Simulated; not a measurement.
## A computed series for ZnO: response to strain

Take ZnO in the wurtzite structure (space group P6_3mc, No. 186; a = 3.230 Å, c = 5.214 Å) as the base.

Strains are applied to the cell and any free atomic positions relax.

Level of theory: PBEsol (PAW, spin-orbit coupling left out).

Notes on the quantities. pressure: mean of the normal stresses, compression positive; energy relative to the base: free energy F.

```csv
change,volume per atom,pressure,band gap,electron mass,energy relative to the base
base,11.78 Å³,0.00 GPa,0.70 eV,0.13 mₑ (at Γ),0 meV/atom
isotropic strain −3.00 %,10.75 Å³,16.22 GPa,0.83 eV,0.16 mₑ (at Γ),+48 meV/atom
isotropic strain −2.40 %,10.95 Å³,12.42 GPa,0.80 eV,0.15 mₑ (at Γ),+30 meV/atom
isotropic strain −1.80 %,11.15 Å³,8.91 GPa,0.78 eV,0.15 mₑ (at Γ),+17 meV/atom
isotropic strain −1.20 %,11.36 Å³,5.69 GPa,0.75 eV,0.14 mₑ (at Γ),+7.2 meV/atom
isotropic strain −0.60 %,11.57 Å³,2.72 GPa,0.73 eV,0.14 mₑ (at Γ),+1.8 meV/atom
```

Effective masses come from finite differences of ±0.01 Å⁻¹. No phonon test of stability was made.
